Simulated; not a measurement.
# One structure in several materials: (110) film, 2 layers, bare

Level of theory: PBE (plane waves to 420 eV, PAW).

Model cells with vacuum, each cut from its own PBE crystal and relaxed in the symmetry of the start; in-plane lattice held, smallest surface cell. Spin was allowed only where a name says so.

Spin-orbit coupling is left out. Gaps are read on the k-mesh (4 × 6 × 1 for ZnTe and AlSb, 5 × 7 × 1 for AlP and AlAs).

```csv
material,gap (eV)
ZnTe (zinc blende),2.33
AlP (zinc blende),2.35
AlAs (zinc blende),[?]
AlSb (zinc blende),[?]
```

Task: Fill in the missing entries.

Result: 
- AlAs (zinc blende), gap (eV): 1.95
- AlSb (zinc blende), gap (eV): 1.49
